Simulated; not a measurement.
**(Cd,Mg)Se: Cd3MgSe4**

A 16-atom cell of (Cd,Mg)Se started in the wurtzite structure, site fractions Cd 0.750, Mg 0.250, short-range order -0.11 among the nearest mixed sites of the first mixed sublattice (0 is random, a negative value favours unlike neighbours), space group Pmc2_1 at the end, an ordered arrangement that its symmetry holds.

The mixing enthalpy is taken against the end members in the wurtzite type (which need not be the stable form of MgSe), relaxed in the same cell and mesh.

Computed with PBE (plane waves to 420 eV, PAW). No spin–orbit coupling; PBE gaps are too small against experiment. Its k-point mesh 3×4×4, Fermi–Dirac width 0.01 eV.

The volume per atom comes out as 29.01 Å³ and the Cd–Se bonds (within 1.22 times the sum of covalent radii) is 2.682 Å on average, from 2.677 to 2.686 (24). The Mg–Se bonds (within 1.22 times the sum of covalent radii) is 2.601 Å on average, from 2.598 to 2.603 (8). The mixing enthalpy per site of the mixed sublattice is 5 meV, the departure of the mean lattice parameter from Vegard's line comes out as under 0.15 %, inside the noise of the relaxations and the PBE gap over the mesh and listed points off it is 1.03 eV.

```yaml
crystal:
  lattice:
    - [8.69798, 0.00000, 0.00000]
    - [0.00000, 7.52744, 0.00000]
    - [0.00000, 0.00000, 7.09030]
  atoms:
    - { symbol: Mg, position: [0.00000, 0.33560, 0.00063] }
    - { symbol: Cd, position: [0.50000, 0.33132, 0.99896] }
    - { symbol: Cd, position: [0.24597, 0.83272, 0.00039] }
    - { symbol: Cd, position: [0.75403, 0.83272, 0.00039] }
    - { symbol: Cd, position: [0.24597, 0.16728, 0.50039] }
    - { symbol: Cd, position: [0.75403, 0.16728, 0.50039] }
    - { symbol: Cd, position: [0.50000, 0.66868, 0.49896] }
    - { symbol: Mg, position: [0.00000, 0.66440, 0.50063] }
    - { symbol: Se, position: [0.00000, 0.34275, 0.36762] }
    - { symbol: Se, position: [0.50000, 0.33142, 0.37756] }
    - { symbol: Se, position: [0.24309, 0.83003, 0.37923] }
    - { symbol: Se, position: [0.75691, 0.83003, 0.37923] }
    - { symbol: Se, position: [0.24309, 0.16997, 0.87923] }
    - { symbol: Se, position: [0.75691, 0.16997, 0.87923] }
    - { symbol: Se, position: [0.50000, 0.66858, 0.87756] }
    - { symbol: Se, position: [0.00000, 0.65725, 0.86762] }
```
